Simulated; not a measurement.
A bare Nb wire along [111], 31 atoms a period, relaxed period 2.732 Å, atoms relaxed at each strain.

```tsv
strain	energy (meV a period)	axial force (nN)
-0.015	+52.7	-4.38
+0.015	+44.3	+3.12
```

Computed with PBE (plane waves to 420 eV, PAW). Mesh 1×1×22. No spin polarisation, so a magnetic state wasn't tested. One-dimensional cell, images about 11 Å apart. An idealised model, cut from the bulk lattice. It keeps the symmetry and period of its start, so it need not be a minimum against all distortions. Values not marked SOC lack spin–orbit coupling. Buckling under compression is shut out by symmetry and the short period. Energies are free energies at a Fermi–Dirac width of 0.05 eV, from the unstrained cell.

Largest distance between nuclei across the axis 14.2 Å.

### Question
Work out the axial stiffness dF/dε in two ways, and what it means for a modulus.

### Answer
From the forces: (+3.12 − (-4.38))/0.030 = 250 nN. From the energies: (E₊ + E₋)/(ε² c) = 0.0970 eV/(0.015² × 2.732 Å) = 157.8 eV/Å = 253 nN. The two agree to within 2 %. A modulus needs an area, which is a convention at this size: a disc as wide as the nuclei (14.2 Å) gives 158 GPa, one 2.5 Å wider 114 GPa.
